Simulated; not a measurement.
A 108-atom cell of S on the O site in anatase TiO2, charge 0, off equilibrium (a step of a relaxation). Computed with PBE, PAW (plane waves to 420 eV). 2×2×2 shifted k-points, no spin polarisation. The relaxation began from host sites, with small random moves.

```
108
Lattice="11.396 0.000 0.000 0.000 11.396 0.000 0.000 0.000 9.701" Properties=species:S:1:pos:R:3 pbc="T T T"
Ti    -0.019     0.013    -0.044
Ti    -0.010     2.189     2.596
Ti     1.912     0.012     7.261
Ti     1.923     1.899     4.874
S     -0.026     0.011     2.279
O     -0.005    -0.009     7.626
O      0.003     1.955     0.449
O     -0.009     2.054     4.524
O      1.889     0.001     5.252
O      1.895     0.007     9.261
O      1.909     2.106     2.911
O      1.928     1.911     6.886
Ti     0.009     3.780    -0.125
Ti     0.004     5.691     2.442
Ti     1.921     3.795     7.254
Ti     1.914     5.699     4.846
O      0.019     3.908     1.887
O      0.000     3.816     7.629
O     -0.001     5.695     0.296
O     -0.001     5.707     4.428
O      1.935     3.823     5.270
O      1.912     3.796     9.241
O      1.906     5.703     2.854
O      1.909     5.701     6.857
Ti     0.002     7.598    -0.113
Ti     0.017     9.209     2.562
Ti     1.926     7.583     7.265
Ti     1.906     9.491     4.891
O     -0.030     7.479     1.896
O     -0.001     7.593     7.636
O     -0.022     9.442     0.464
O     -0.001     9.375     4.520
O      1.950     7.580     5.273
O      1.904     7.601     9.252
O      1.910     9.300     2.896
O      1.917     9.486     6.866
Ti     3.773    -0.005    -0.003
Ti     3.794     1.892     2.431
Ti     5.700    -0.006     7.293
Ti     5.691     1.877     4.864
O      3.708    -0.007     2.016
O      3.814    -0.008     7.692
O      3.789     1.899     0.423
O      3.818     1.849     4.450
O      5.705    -0.004     5.293
O      5.700     0.000     9.296
O      5.707     1.877     2.862
O      5.703     1.899     6.865
Ti     3.808     3.797    -0.009
Ti     3.807     5.692     2.414
Ti     5.696     3.797     7.262
Ti     5.703     5.687     4.846
O      3.836     3.808     1.980
O      3.813     3.812     7.676
O      3.794     5.698     0.401
O      3.807     5.690     4.424
O      5.713     3.788     5.264
O      5.700     3.793     9.264
O      5.705     5.685     2.845
O      5.698     5.690     6.844
Ti     3.812     7.598    -0.005
Ti     3.795     9.479     2.437
Ti     5.701     7.592     7.258
Ti     5.683     9.495     4.860
O      3.847     7.585     1.991
O      3.811     7.582     7.688
O      3.797     9.490     0.425
O      3.813     9.528     4.436
O      5.701     7.590     5.266
O      5.702     7.598     9.268
O      5.706     9.496     2.851
O      5.701     9.487     6.857
Ti     7.593    -0.008     0.006
Ti     7.597     1.907     2.429
Ti     9.485    -0.006     7.246
Ti     9.463     1.902     4.884
O      7.673    -0.003     2.026
O      7.590    -0.009     7.692
O      7.601     1.898     0.428
O      7.593     1.842     4.448
O      9.513     0.001     5.242
O      9.493    -0.018     9.256
O      9.479     2.133     2.896
O      9.463     1.906     6.863
Ti     7.598     3.793    -0.013
Ti     7.594     5.692     2.414
Ti     9.472     3.811     7.260
Ti     9.489     5.687     4.841
O      7.572     3.803     1.987
O      7.590     3.811     7.681
O      7.610     5.691     0.408
O      7.594     5.699     4.426
O      9.448     3.821     5.270
O      9.489     3.791     9.244
O      9.490     5.687     2.855
O      9.495     5.702     6.853
Ti     7.590     7.594    -0.003
Ti     7.599     9.484     2.437
Ti     9.473     7.590     7.266
Ti     9.458     9.469     4.869
O      7.571     7.581     1.988
O      7.587     7.578     7.682
O      7.607     9.488     0.433
O      7.587     9.539     4.454
O      9.449     7.583     5.265
O      9.486     7.595     9.243
O      9.476     9.289     2.904
O      9.463     9.481     6.860
```

Task: Which atoms (counted from 1) feel the largest forces, and how much energy is released by the end of this relaxation?

Result: 
| atom | Fx | Fy | Fz | size (eV/Å) |
|---|---|---|---|---|
| Ti2 | -0.13 | 0.95 | -0.52 | 1.09 |
| Ti26 | -0.24 | -0.76 | -0.37 | 0.88 |
| O7 | -0.03 | -0.64 | -0.23 | 0.68 |
| Ti13 | -0.07 | 0.44 | 0.44 | 0.63 |
| O31 | 0.13 | 0.57 | -0.10 | 0.59 |
| Ti15 | 0.07 | 0.52 | 0.26 | 0.59 |
Relaxation lowers the energy by 0.38 eV.
